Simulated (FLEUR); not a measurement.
# A short convergence ladder for Ho (P-3m1, 2 atoms in the cell)

```yaml
crystal:
  lattice:
    - [1.79537, -3.10967, 0.00000]
    - [1.79537, 3.10967, 0.00000]
    - [0.00000, 0.00000, 5.63686]
  atoms:
    - { symbol: Ho, position: [0.33333, 0.66667, 0.25887], spin: 4.0 }
    - { symbol: Ho, position: [0.66667, 0.33333, 0.75000], spin: 4.0 }
```
(The spins are starting values, not results.)

Base method: PBE, all-electron FLAPW (FLEUR), scalar-relativistic valence.

Base settings: Kmax = 3.8 1/bohr; GmaxXC = 11.4 1/bohr; xcFunctional = pbe; jspins = 2; l_soc = F; mode = hist; fermiSmearingEnergy = 0.00367493 Htr; mesh (inpgen div1-3) = 5 5 3; inpgen gamma flag = false; Gmax = 11.4 1/bohr.

Core times come from one kind of shared machine, to one figure; runs under 30 s give none.

**The k-point mesh**

Moved along: kpt_gamma.

The second cell is the first with its lattice scaled by 0.98.

Only quantities that move along the ladder and can be compared are tabulated.

```csv
kpt_div,free energy less the last step's (meV/atom),energy of the compressed cell less the first (meV/atom),net moment (μB/atom),core time / last (rough)
2 2 1,-440.70,-99.10,3.745,0.4
2 2 2,-516.28,-76.69,3.402,0.4
4 4 2,-24.41,21.29,3.374,0.6
5 5 3,0.00,26.04,3.299,1
```

Coarsest kpt_div that holds the net moment within 0.05 μB/atom: not settled: the last two steps still differ by 0.076 μB/atom, over half the tolerance, so the ladder does not show it.

On the base run: the starting cell has typed, rounded lattice constants, without a prior relaxation at this level. Its lattice was rescaled by up to half a per cent. One atom was moved a little off its site on purpose. The magnetic order is the one reached from the typed start; others were not searched systematically. With U or open f shells several self-consistent states can exist. The f electrons are in the valence without U or exact exchange, which can misplace them near the Fermi level. Spin-orbit terms, which matter for f shells, are left out. Values depend on the basis (sphere radii, cutoffs, local orbitals), which need not be converged.
